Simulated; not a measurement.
A periodic model of amorphous germanium telluride (Ge10Te40):

```xyz
50
Lattice="10.5802 -0.4778 -0.7965 -0.4778 12.2980 0.5952 -0.7965 0.5952 11.6958" Properties=species:S:1:pos:R:3 pbc="T T T"
Ge     6.1773     7.5719    10.9773
Ge     8.0054     0.6725    -0.2351
Ge     1.3786     9.6749     0.4920
Ge     9.3362    10.3312     3.3059
Ge     3.1358    11.9779     5.3209
Ge     0.4367     3.4901     5.4004
Ge     0.5249     3.5820     1.3987
Ge     0.3356     6.0009     9.5693
Ge     4.1708     9.2443     3.4700
Ge     3.8463     2.9026    10.1249
Te     1.9139     4.6826    11.4398
Te     8.0331     4.5253     0.3720
Te     3.2046     6.2912     5.6753
Te     3.6660     0.0415     0.0284
Te     9.5086     5.6962     3.1832
Te     4.7647     1.6796     6.5864
Te     6.6556    10.0332     9.2522
Te     1.2902     9.9507     3.6935
Te     8.1048     7.4054     8.9132
Te     7.2269     2.7143     3.8299
Te     9.0572     0.2919     7.1056
Te     8.5696     3.0596     6.3299
Te     5.5846     0.3660     9.1616
Te     1.5120     8.8247     6.4094
Te     5.9037     2.7431     0.9141
Te     6.4264     7.6538     3.3232
Te     4.5377     6.4720     1.2717
Te     0.1329    10.3299     9.4127
Te     8.7764    11.7200    11.2725
Te     6.1084     6.2304     7.1016
Te     0.7183     0.6242     5.8023
Te     0.4513     2.2568     9.5651
Te     4.4582     6.0992     9.3738
Te     9.3143     0.8172     2.5317
Te     4.9166     4.6253     3.9361
Te     2.1487     8.1139     9.2884
Te     1.6592     6.4483     3.0670
Te     3.0150     2.4635     4.0469
Te     1.2876     0.8154     1.6329
Te     9.4433     6.2280     5.9012
Te     6.6561    11.4739     5.5818
Te     7.8764     9.3518     1.2938
Te     0.1282     7.1066     0.5368
Te     8.3648     9.1041     5.5157
Te     5.0365    11.8495     3.1545
Te     2.1730    12.2782     8.4796
Te     1.8348     4.1230     7.7120
Te     4.2937     9.7182     6.4781
Te     4.1243     9.1810     0.4982
Te     8.6449     3.3442    10.0783
```

Calculation: PBE-D3(BJ), scalar-relativistic without spin-orbit coupling, PAW (unnamed code default set, large-core Te) (plane waves to 420 eV).

The cell was made by melting and quenching with the CHGNet potential and then relaxed with DFT. The hot cell started wider than the set density and was brought back towards it in steps. It is the lowest in DFT energy of 4 quenches. It is a model cell: composition and starting density were chosen by hand, and all elements were melted together. The geometry includes D3(BJ) dispersion. Its density started from a set value of 5.66 and ended at 6.42 g/cm³. The simulated quench (nominally 21 K/ps over its main leg) is rapid and tends to freeze in more defects than a deposited or slowly cooled glass has. A cell of this size samples the disorder only roughly. Volume and shape were free in the relaxation. Stress components on the final sampling reach 0.9 GPa. On a 2×2×2 Γ-centred mesh force components of up to 0.32 eV/Å stay, since the relaxation ran on one k-point at (1/4, 1/4, 1/4).

Neighbours within Ge-Ge 2.85 Å, Ge-Te 3.12 Å, Te-Te 3.28 Å count as bonded.

Problem. Give the coordination numbers, mean bond lengths and angles.

Solution. 
- Mean coordination of Ge: 3.80 (3 with 3, 6 with 4, 1 with 5)
- Mean coordination of Te: 3.55 (2 with 2, 16 with 3, 20 with 4, 2 with 5)
- Mean Te-Te bond: 3.030 Å (spread 0.122 Å, 52 counted)
- Mean Ge-Te bond: 2.878 Å (spread 0.110 Å, 38 counted)
- Bond angle at Ge: mean 100.8°, spread 24.7°
- Bond angle at Te: mean 104.4°, spread 30.6°
